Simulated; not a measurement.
SnO2 (P4_2/mnm) under hydrostatic pressure: hole conductivity mass by PBEsol with spin-orbit coupling, rigid bands (plane waves, PAW). The unloaded cell, whose axes the loads refer to:

```yaml
crystal:
  lattice:
    - [4.76909, 0.00000, 0.00000]
    - [0.00000, 4.76909, 0.00000]
    - [0.00000, 0.00000, 3.21208]
  atoms:
    - { symbol: Sn, position: [0.50000, 0.50000, 0.50000] }
    - { symbol: Sn, position: [0.00000, 0.00000, 0.00000] }
    - { symbol: O, position: [0.19372, 0.80628, 0.50000] }
    - { symbol: O, position: [0.80628, 0.19372, 0.50000] }
    - { symbol: O, position: [0.69372, 0.69372, 0.00000] }
    - { symbol: O, position: [0.30628, 0.30628, 0.00000] }
```

```
hydrostatic pressure (GPa)  volume per atom (Å³)  hole conductivity mass (mₑ)
--------------------------  --------------------  ---------------------------
-2                                         12.31                         1.57
0                                          12.18                            ?
2                                          12.05                         1.54
10                                         11.61                         1.48
```

Q: Fit a straight line to ln(hole conductivity mass) against the load over the rows given, and predict the row at 0 GPa.

A: The means are x̄ = 3.333 GPa and ȳ = 0.4250; Σ(x − x̄)(y − ȳ) = -0.3678 and Σ(x − x̄)² = 74.67, so the slope is -0.493 % per GPa, and the rows given lie on the line to within the rounding of the masses. At 0 GPa the line gives 1.55 mₑ; the calculation gives 1.55 mₑ, the same to within rounding.

Masses are for dilute carriers at 300 K, harmonic means over directions unless an axis is named. Stresses and pressures are the targets of the relaxation. The structure type is held at every load. Geometry: cell and atoms relaxed with PBEsol.
